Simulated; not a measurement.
Data:

```yaml
crystal:
  lattice:
    - [0.00000, 2.97557, 3.14344]
    - [2.97557, 0.00000, 3.14344]
    - [2.97557, 2.97557, 0.00000]
  atoms:
    - { symbol: Zn, position: [0.50000, 0.50000, 0.50000] }
    - { symbol: Te, position: [0.25000, 0.25000, 0.25000] }
```

Computed with r2SCAN with spin-orbit coupling, rigid bands (plane waves, PAW). Condition of this run: biaxial stress xx = yy = 2 GPa (compression positive) (the target of the relaxation). Cell: cell and atoms relaxed with r2SCAN, then loaded as said.

Problem. Predict the electron conductivity mass (n e² τ/σ) at 300 K, by direction if it differs.

Solution. 0.123 (x), 0.123 (y), 0.119 (z) mₑ.

Problem. Predict the hole conductivity mass (n e² τ/σ) at 300 K, by direction if it differs.

Solution. 0.29 (x), 0.29 (y), 0.53 (z) mₑ.

Problem. And the band gap?

Solution. 1.55 eV at this level; semilocal functionals usually fall short of the measured gap.

Rigid bands, one relaxation time for all states, no polarons.
